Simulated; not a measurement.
A structure of polar orthorhombic HfO2 with two Sc and one O vacancy, 48 sites off equilibrium:

```xyz
47
Lattice="10.5877 0.0000 0.0000 0.0000 10.1382 0.0000 0.0000 0.0000 5.1012" Properties=species:S:1:pos:R:3 pbc="T T T"
Sc     2.6595     3.6295     1.4365
Hf     2.8162     8.7942     1.3906
Hf     8.0822     3.7190     1.2930
Hf     8.1759     8.8321     1.3038
Sc     5.1386     3.6192     3.6802
Hf     5.1245     8.8814     3.9476
Hf    10.3910     3.6926     3.8888
Hf    10.4398     8.7438     3.8729
Hf     2.4798     1.3823     3.9435
Hf     2.5149     6.3581     3.8979
Hf     7.7451     1.3558     3.8576
Hf     7.7570     6.3810     3.8979
Hf     0.1620     1.3196     1.3799
Hf     0.2324     6.3839     1.3292
Hf     5.4374     1.4215     1.2763
Hf     5.5495     6.6076     1.4528
O      4.5552     9.8221     0.6054
O      9.8244     4.7648     0.5605
O      9.8826     9.8009     0.5615
O      3.4775     4.8202     3.0280
O      3.3358     9.8042     3.2092
O      8.6463     4.7342     3.1118
O      8.6796     9.8188     3.1100
O      0.7389     0.2816     3.1399
O      0.7477     5.3520     3.1082
O      6.0036     0.3428     3.1085
O      6.0357     5.4169     3.0734
O      1.9580     0.3435     0.6359
O      1.9825     5.3558     0.5348
O      7.2064     0.3308     0.5453
O      7.0601     5.3628     0.5381
O      1.3667     2.6746     2.6798
O      1.4755     7.7289     2.6146
O      6.7157     2.6843     2.5156
O      6.7733     7.8074     2.6038
O      1.1212     2.6530     0.0866
O      1.2403     7.7904     0.0680
O      6.4802     2.7301    -0.0118
O      6.5491     7.8376     0.0673
O      3.8653     2.5484     0.0251
O      3.9200     7.3163     0.1515
O      9.0963     2.3664     0.0358
O      9.1536     7.4113     0.0259
O      4.0256     2.2623     2.5541
O      4.1389     7.5265     2.6780
O      9.3439     2.3570     2.5865
O      9.4189     7.4223     2.5660
```

Level of theory: PBE (plane waves to 420 eV, PAW). Spin–orbit coupling is left out. Its k-point mesh 2×2×4, Fermi–Dirac width 0.01 eV.

What forces act on the atoms (eV/Å, in the order given), and what is the pressure?


| atom | Fx | Fy | Fz |
|---|---|---|---|
| Sc1 | -0.213 | -0.206 | 0.087 |
| Hf2 | -0.018 | 0.015 | -0.095 |
| Hf3 | 0.044 | -0.092 | -0.041 |
| Hf4 | -0.137 | -0.060 | -0.071 |
| Sc5 | -0.010 | -0.278 | 0.002 |
| Hf6 | 0.059 | -0.016 | -0.123 |
| Hf7 | 0.011 | -0.016 | -0.031 |
| Hf8 | -0.056 | 0.085 | -0.074 |
| Hf9 | 0.106 | 0.078 | -0.038 |
| Hf10 | -0.060 | 0.131 | -0.083 |
| Hf11 | 0.027 | -0.041 | -0.051 |
| Hf12 | 0.074 | 0.059 | -0.159 |
| Hf13 | -0.074 | -0.054 | -0.130 |
| Hf14 | -0.188 | 0.097 | -0.064 |
| Hf15 | 0.014 | -0.109 | -0.168 |
| Hf16 | 0.330 | 0.229 | 0.147 |
| O17 | -0.094 | -0.001 | 0.072 |
| O18 | -0.050 | -0.024 | 0.029 |
| O19 | 0.060 | 0.000 | -0.043 |
| O20 | 0.171 | -0.235 | -0.194 |
| O21 | 0.013 | -0.038 | 0.036 |
| O22 | 0.036 | -0.009 | 0.028 |
| O23 | 0.022 | -0.061 | 0.054 |
| O24 | 0.017 | 0.051 | 0.040 |
| O25 | 0.049 | 0.017 | 0.032 |
| O26 | -0.034 | 0.010 | -0.008 |
| O27 | -0.048 | -0.107 | 0.023 |
| O28 | 0.012 | 0.025 | 0.068 |
| O29 | 0.183 | -0.135 | 0.035 |
| O30 | -0.011 | 0.044 | 0.048 |
| O31 | -0.355 | 0.052 | 0.081 |
| O32 | 0.138 | 0.154 | -0.071 |
| O33 | 0.019 | 0.026 | 0.062 |
| O34 | -0.035 | 0.122 | 0.055 |
| O35 | -0.069 | -0.033 | 0.007 |
| O36 | 0.025 | 0.095 | 0.044 |
| O37 | 0.027 | -0.010 | 0.048 |
| O38 | -0.071 | 0.243 | -0.039 |
| O39 | -0.005 | 0.007 | 0.017 |
| O40 | 0.084 | 0.355 | 0.129 |
| O41 | 0.008 | -0.186 | -0.048 |
| O42 | 0.078 | -0.058 | 0.075 |
| O43 | 0.075 | -0.069 | 0.083 |
| O44 | -0.105 | 0.202 | 0.106 |
| O45 | -0.045 | -0.143 | 0.062 |
| O46 | 0.000 | -0.023 | 0.023 |
| O47 | -0.005 | -0.094 | 0.040 |

Pressure: 0.43 GPa.
